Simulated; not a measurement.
Band offset of Si/ZnS (110) on Si by the potential line-up, from a (110) superlattice of 7 layers of Si and 7 of ZnS (both in the zinc blende type), in-plane lattice that of Si strained by -2 %; the cell holds Si14Zn7S7. Offsets are the edge of ZnS less that of Si.

Levels used, each named beside its values: PBE (plane waves to 420 eV, PAW); r2SCAN (plane waves to 500 eV, PAW); HSE06 (plane waves to 420 eV, PAW); HSE06 with spin-orbit coupling (plane waves to 420 eV, PAW). Geometries and values that name no level are of the first. Values not marked SOC have no spin–orbit coupling; PBE gaps are too small against experiment. Its k-point mesh 6×5×1, Fermi–Dirac width 0.01 eV. HSE06 ran on meshes of its own (5×3×1, 5×4×5, 5×3×4); its edges and gaps are taken over the mesh and over extra points off it, mostly where PBE has its edges.

| quantity (eV) | Si | ZnS |
|---|---|---|
| valence edge over the bulk's mean potential (HSE06) | 4.705 | 1.697 |
| conduction edge over the same (HSE06) | 5.530 | 4.948 |

In the superlattice the mean electrostatic potential energy in ZnS lies +1.216 eV against that in Si (PBE).

**Question.** Work out the offsets and the type of alignment.

**Answer.** Valence: 1.697 − (4.705) + (+1.216) = -1.79 eV. Conduction: 4.948 − (5.530) + (+1.216) = +0.63 eV. The junction is type I (straddling).
